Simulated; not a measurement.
**P on the N site (zinc-blende BN host)**

Calculation: PBE, PAW (plane waves to 420 eV). Cell: 64 sites, 2×2×2; final energies on a 2×2×2 shifted mesh. Site at the start: the N site. Charged cells carry a point-charge image correction with potential alignment at far atoms. Dielectric constants: PBE linear response of the host. Host gap at this level: 4.46 eV. These values are not converged in cell size to better than tenths of an eV. PBE underestimates the host's gap, which shifts levels and can delocalise carriers. Spin–orbit coupling is left out. Each state is the lowest found from its start.

Formation energies E_f are given with the Fermi level at the valence-band maximum. Chemical conditions: B-rich (Δμ(N) = -2.35 eV, Δμ(P) = -2.08 eV, bounded by B6P (R-3m); only phases computed here count, gases as isolated molecules at 0 K); N-rich (Δμ(N) = 0.00 eV, Δμ(P) = -0.69 eV, bounded by P3N5 (C2/c); only phases computed here count, gases as isolated molecules at 0 K). Reference phases: N: N2 molecule in a box, P: black phosphorus.

| charge | moment (μB) | largest move off a lattice site (Å) | image correction with alignment (eV) | E_f, B-rich (eV) | E_f, N-rich (eV) |
|---|---|---|---|---|---|
| +1* | 1.0 | 0.24 | – | – | – |
| 0 | not spin-polarised | 0.20 | 0.00 | 6.44 | 7.40 |
| −1* | 1.0 | 0.20 | – | – | – |

* At this level the carrier isn't localised at the defect: at charge +1 holes occupy the valence band; at charge −1 electrons occupy the conduction band. Such a state is shallow or no state of the defect, and this cell gives it no level.
